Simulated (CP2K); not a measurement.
Input and output of a self-consistent single point for BaP4Pd2 (P1, 7 atoms in the cell) (CP2K).

Method: LDA (Pade form), GPW, DZVP-MOLOPT-SR-GTH basis, GTH-PADE potentials (GTH_POTENTIALS) (CP2K).

The change in words: atoms moved at random. Reference geometry:
```yaml
crystal:
  lattice:
    - [5.68687, 0.00000, 0.00000]
    - [-2.54928, 5.08347, 0.00000]
    - [-1.56880, -2.54174, 4.83931]
  atoms:
    - { symbol: Ba, position: [0.00000, 0.00000, 0.00000] }
    - { symbol: P, position: [0.27381, 0.50000, 0.77381] }
    - { symbol: P, position: [0.72619, 0.50000, 0.22619] }
    - { symbol: P, position: [0.50000, 0.72619, 0.22619] }
    - { symbol: P, position: [0.50000, 0.27381, 0.77381] }
    - { symbol: Pd, position: [0.75000, 0.25000, 0.50000] }
    - { symbol: Pd, position: [0.25000, 0.75000, 0.50000] }
```

Reference input (self-consistent single point, DFT LDA (Pade form), GPW, DZVP-MOLOPT-SR-GTH basis, GTH-PADE potentials (GTH_POTENTIALS)): CUTOFF = 500 Ry; REL_CUTOFF = 50 Ry; SMEAR/METHOD = FERMI_DIRAC; ELECTRONIC_TEMPERATURE = 1578.21 K; KPOINTS/SCHEME = MACDONALD 6 6 6 0.08333333333 0.08333333333 0.08333333333; XC_FUNCTIONAL = PADE; Ba/BASIS_SET = DZVP-MOLOPT-SR-GTH; Ba/POTENTIAL = GTH-PADE-q10; P/BASIS_SET = DZVP-MOLOPT-SR-GTH; P/POTENTIAL = GTH-PADE-q5; Pd/BASIS_SET = DZVP-MOLOPT-SR-GTH; Pd/POTENTIAL = GTH-PADE-q18. This run's input differs from it in these lines:

```diff
@@ -69,9 +69,9 @@
       SCALED
-      Ba       0.00000000     0.00000000     0.00000000
-      P        0.27381000     0.50000000     0.77381000
-      P        0.72619000     0.50000000     0.22619000
-      P        0.50000000     0.72619000     0.22619000
-      P        0.50000000     0.27381000     0.77381000
-      Pd       0.75000000     0.25000000     0.50000000
-      Pd       0.25000000     0.75000000     0.50000000
+      Ba       0.00578800     0.00608100    -0.00516600
+      P        0.26888500     0.49613900     0.77829600
+      P        0.73308400     0.50858900     0.22774600
+      P        0.49194900     0.72940000     0.22270800
+      P        0.49160200     0.25645400     0.77724000
+      Pd       0.74335500     0.25066200     0.50379000
+      Pd       0.26533800     0.75267400     0.49538600
     &END COORD
```

Log, with long lists cut:

```
 SCF WAVEFUNCTION OPTIMIZATION

  Step     Update method      Time    Convergence         Total energy    Change
     1 NoMix/Diag. 0.20E+00      -     1.70832415      -307.2136342043 -3.07E+02
     2 Broy./Diag. 0.20E+00      -     0.31718291      -319.0987759916 -1.19E+01
     3 Broy./Diag. 0.20E+00      -     0.18352098      -311.6517131313  7.45E+00
     4 Broy./Diag. 0.20E+00      -     0.04851473      -306.4979524568  5.15E+00
     5 Broy./Diag. 0.20E+00      -     0.01273613      -305.6023637806  8.96E-01
     6 Broy./Diag. 0.20E+00      -     0.01491366      -305.6857851006 -8.34E-02
   [... 14 lines left out ...]
    21 Broy./Diag. 0.20E+00      -     0.00000051      -306.0250950908 -1.15E-06
    22 Broy./Diag. 0.20E+00      -     0.00000017      -306.0250906167  4.47E-06
    23 Broy./Diag. 0.20E+00      -     0.00000013      -306.0250868364  3.78E-06
    24 Broy./Diag. 0.20E+00      -     0.00000009      -306.0250857818  1.05E-06
  *** SCF run converged in    24 steps ***

  Overlap energy of the core charge distribution:               0.00000000026406
  Self energy of the core charge distribution:               -563.69059442006244
  Core Hamiltonian energy:                                    130.54763341817585
  Hartree energy:                                             162.53519444207438
  Exchange-correlation energy:                                -35.41291172480727
  Electronic entropic energy:                                  -0.00440749737230
  Fermi energy:                                                 0.33055687330812

  Total energy:                                              -306.02508578179379
  Total energy (extrapolated to T->0):                       -306.02288203310763

                     Mulliken Population Analysis

   [... lines left out ...]

 STRESS| Analytical stress tensor [bar]
 STRESS|                        x                   y                   z
 STRESS|      x       -5.86202684891E+04   7.38485717235E+03  -9.63691475763E+03
 STRESS|      y        7.38485717235E+03  -5.73592241814E+04   3.90532233795E+03
 STRESS|      z       -9.63691475763E+03   3.90532233795E+03  -3.86173122559E+04
 STRESS| 1/3 Trace                                            -5.15322683088E+04
```

The run converged in 24 iterations. Against the reference run the free energy goes up by 14.7 meV/atom, the pressure goes from -5.54 to -5.15 GPa and the largest force goes from 0.525 to 0.964 eV/Å.

The starting cell comes from a database of computed structures (which also holds hypothetical and non-ambient phases and stackings), without a prior relaxation at this level. For this run, on top of that: atoms moved at random. Spin polarisation is off. Values carry the incompleteness of an atom-centred basis. With a pressure of about -5 GPa the cell is away from its equilibrium volume at this level.

Cost on one core of a shared machine: roughly 130 s.
